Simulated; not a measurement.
A (0001) superlattice of 6 layers of AlN and 6 of GaN (both in the wurtzite type), in-plane lattice that of GaN; the cell holds Al6N12Ga6. The layers are 14.8 Å (AlN) and 15.7 Å (GaN) thick, and the averaged potential energy of an electron has a slope of +5.6 MV/cm × e in AlN.

These are PBE (plane waves to 420 eV, PAW) values and carry that method's errors. No spin–orbit coupling. Its k-point mesh 9×9×1, Fermi–Dirac width 0.01 eV.

What slope does periodicity ask of GaN, and what drop builds up across AlN?

The potential must return over a period, so the slope in GaN is −(+5.6) × 14.8 / 15.7 = -5.3 MV/cm × e if the steps at the two interfaces cancel; the supercell shows -4.7. The drop across AlN is 0.83 eV.
